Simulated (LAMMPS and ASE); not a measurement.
Interatomic potentials scored against PBE on 6 thermal frames of a melt or glass made from Zr (hcp), 64 atoms, from CHGNet MD at 2300 K and 0 GPa (started from the melt; by its diffusion the run was liquid).

Reference: DFT, PBE, plane waves, the unnamed code's default PAW set, run with the unnamed code at one k-point, whose own sampling error enters the misses (most for metals); rms force 0.97 eV/Å, static pressure -0.4 GPa, which carries the basis error of a finite cutoff. Potentials ran in LAMMPS and ASE. The frames were drawn by MD with CHGNet 0.3.0, so they lie where that potential goes, which can favour it. The MPtrj networks were trained on PBE and PBE+U, and their training set holds relaxations of crystals, many of these compositions among them. Potentials trained on another functional, or fitted to measurement, also carry the gap between that and the reference.

- CHGNet 0.3.0: CHGNet 0.3.0, trained on MPtrj (PBE and PBE+U)
- fitted Lennard-Jones: Lennard-Jones 12-6 pair potential, with sigma and epsilon fitted to these very forces
- SevenNet-l3i5: SevenNet-l3i5, trained on MPtrj
- CHGNet r2SCAN: CHGNet transfer-learned on r2SCAN data
- EAM-type Zr_mm.eam.fs: classical MD, LAMMPS pair style eam/fs, file Zr_mm.eam.fs
- EAM-type CuZr_mm.eam.fs: classical MD, LAMMPS pair style eam/fs, file CuZr_mm.eam.fs (outside the ground it was made for)
- SevenNet-0: SevenNet-0, trained on MPtrj

**Question.** Which of these can stand in for the reference forces here, and which do worse than predicting no force at all?

**Answer.** Best of all: SevenNet-0, 24 % of the rms force. Best of those that run as cheap classical or fitted potentials: EAM-type CuZr_mm.eam.fs, 31 %. Within 20 %: none. Worse than zero force: none. All, as per cent of the rms force: SevenNet-0 24, SevenNet-l3i5 25, CHGNet 0.3.0 27, EAM-type CuZr_mm.eam.fs 31, EAM-type Zr_mm.eam.fs 34, CHGNet r2SCAN 56, fitted Lennard-Jones 58.
